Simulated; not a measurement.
# Response to strain in BN

Base system: BN in the wurtzite structure (space group P6_3mc, No. 186).

```
BN
1.0
    2.55452     0.00000     0.00000
   -1.27726     2.21228     0.00000
    0.00000     0.00000     4.22456
B N
2 2
Direct
  0.33333   0.66667   0.00019
  0.66667   0.33333   0.50019
  0.33333   0.66667   0.37481
  0.66667   0.33333   0.87481
```

Cartesian axes are those of the cell as printed.

Strains are applied to the cell and any free atomic positions relax.

Computed with an electronic-structure code, PBE, PAW, cutoff 420 eV, no spin-orbit coupling.

Notes on the quantities. energy relative to the base: free energy F.

| uniaxial strain ε_xx (%) | energy relative to the base (meV/atom) |
|---|---|
| 0 | 0.0 |
| 0.6 | 0.6 |
| 1.2 | 2.4 |
| 1.8 | 5.3 |
| 2.4 | ? |
| 3 | 14.5 |

Task: Fit ΔE = Aε² + Bε³ (ε in %) to the rows shown and predict the withheld row.

Result: Least squares on the printed values gives A = 1.68 and B = -0.024 meV/atom (largest residual 0.0 meV/atom); this predicts 9.4 meV/atom, and the run gives 9.4 meV/atom, in agreement.

Whether these cells are dynamically stable was not tested.
